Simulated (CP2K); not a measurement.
A self-consistent single point of ZnCu2GeS4 (I-4, 8 atoms in the cell) with CP2K.

Method: CP2K 2026.2 with PBE, GPW, DZVP-MOLOPT-SR-GTH basis, GTH-PBE potentials (GTH_POTENTIALS).

The change in words: lattice scaled by 0.98. Reference geometry:
```
CELL_PARAMETERS angstrom
      6.62336     0.00000     0.00000
      2.21700     6.24130     0.00000
     -4.42018    -3.12065     3.82001
ATOMIC_POSITIONS crystal
  Cu 0.00000 0.00000 0.00000
  Cu 0.75000 0.25000 0.50000
  Zn 0.25000 0.75000 0.50000
  Ge 0.50000 0.50000 0.00000
  S  0.62900 0.62800 0.51300
  S  0.11500 0.11600 0.48700
  S  0.37200 0.88500 0.00100
  S  0.88400 0.37100 0.99900
```

Reference input (self-consistent single point, DFT PBE, GPW, DZVP-MOLOPT-SR-GTH basis, GTH-PBE potentials (GTH_POTENTIALS)): CUTOFF = 600 Ry; REL_CUTOFF = 50 Ry; SMEAR/METHOD = FERMI_DIRAC; ELECTRONIC_TEMPERATURE = 1160.45 K; KPOINTS/SCHEME = MONKHORST-PACK 4 4 4; GAMMA_CENTERED = T; XC_FUNCTIONAL = PBE; Cu/BASIS_SET = DZVP-MOLOPT-SR-GTH; Cu/POTENTIAL = GTH-PBE-q11; Zn/BASIS_SET = DZVP-MOLOPT-SR-GTH; Zn/POTENTIAL = GTH-PBE-q12; Ge/BASIS_SET = DZVP-MOLOPT-SR-GTH. This run's input differs from it in these lines:

```diff
@@ -64,5 +64,5 @@
     &CELL
-      A 6.62336000 0.00000000 0.00000000
-      B 2.21699700 6.24130000 0.00000000
-      C -4.42017800 -3.12065000 3.82000900
+      A 6.49089300 0.00000000 0.00000000
+      B 2.17265700 6.11647400 0.00000000
+      C -4.33177500 -3.05823700 3.74360900
       PERIODIC XYZ
@@ -71,9 +71,9 @@
       Cu       0.00000000     0.00000000     0.00000000
-      Cu       3.31168025     0.00000000     1.91000450
-      Zn       1.10849875     3.12065000     1.91000450
-      Ge       4.42017850     3.12065000     0.00000000
-      S        3.29081624     2.31864295     1.95966462
-      S       -1.13376863    -0.79576575     1.86034438
-      S        4.42151209     5.52042985     0.00382001
-      S        2.26179831    -0.80200705     3.81618899
+      Cu       3.24544650     0.00000000     1.87180450
+      Zn       1.08632850     3.05823700     1.87180450
+      Ge       4.33177500     3.05823700     0.00000000
+      S        3.22499972     2.27227009     1.92047142
+      S       -1.11109352    -0.77985043     1.82313758
+      S        4.33308187     5.41002125     0.00374361
+      S        2.21656193    -0.78596691     3.73986539
     &END COORD
```

The program printed (abridged):

```
 SCF WAVEFUNCTION OPTIMIZATION

  Step     Update method      Time    Convergence         Total energy    Change
     1 NoMix/Diag. 0.30E+00      -     1.50626169      -201.9398340236 -2.02E+02
     2 Broy./Diag. 0.30E+00      -     0.43910507      -203.5057751860 -1.57E+00
     3 Broy./Diag. 0.30E+00      -     0.03187005      -201.4111940771  2.09E+00
     4 Broy./Diag. 0.30E+00      -     0.12146613      -201.4313315641 -2.01E-02
     5 Broy./Diag. 0.30E+00      -     0.02875902      -201.6816617854 -2.50E-01
     6 Broy./Diag. 0.30E+00      -     0.01130400      -201.7441360485 -6.25E-02
   [... 12 lines left out ...]
    19 Broy./Diag. 0.30E+00      -     0.00000115      -201.6776193972  7.65E-07
    20 Broy./Diag. 0.30E+00      -     0.00000032      -201.6776187499  6.47E-07
    21 Broy./Diag. 0.30E+00      -     0.00000013      -201.6776178421  9.08E-07
    22 Broy./Diag. 0.30E+00      -     0.00000004      -201.6776184926 -6.51E-07
  *** SCF run converged in    22 steps ***

  Overlap energy of the core charge distribution:               0.00000003270605
  Self energy of the core charge distribution:               -313.53241910369957
  Core Hamiltonian energy:                                     92.90766393675182
  Hartree energy:                                              53.79814233105902
  Exchange-correlation energy:                                -34.85041712196287
  Electronic entropic energy:                                  -0.00058856747944
  Fermi energy:                                                 0.18319523181401

  Total energy:                                              -201.67761849261166
  Total energy (extrapolated to T->0):                       -201.67732420887194

                     Mulliken Population Analysis

   [... lines left out ...]

 STRESS| Analytical stress tensor [bar]
 STRESS|                        x                   y                   z
 STRESS|      x        2.82060372541E+04  -1.98729617006E+03  -1.33003738806E+01
 STRESS|      y       -1.98729617006E+03   2.96176723767E+04  -9.37666406695E+00
 STRESS|      z       -1.33003738806E+01  -9.37666406695E+00   3.10176680099E+04
 STRESS| 1/3 Trace                                             2.96137925469E+04
```

The run converged in 22 iterations. Against the reference run the free energy goes up by 4.5 meV/atom, the pressure goes from -1.45 to 2.96 GPa and the largest force goes from 0.795 to 0.919 eV/Å.

The starting cell was generated: these elements placed on a structure prototype, without a prior relaxation; it need not be a known phase or ordering of this composition. Its lattice was rescaled by a random factor within 2.5 % of one. For this run, on top of that: lattice scaled by 0.98. Spin polarisation is off. Values carry the incompleteness of an atom-centred basis. The run gives no clean gap (levels at the Fermi energy touch, overlap or are partly filled at this smearing), which alone does not show that the compound is a metal.

Cost on one core of a shared machine: roughly 2 min.
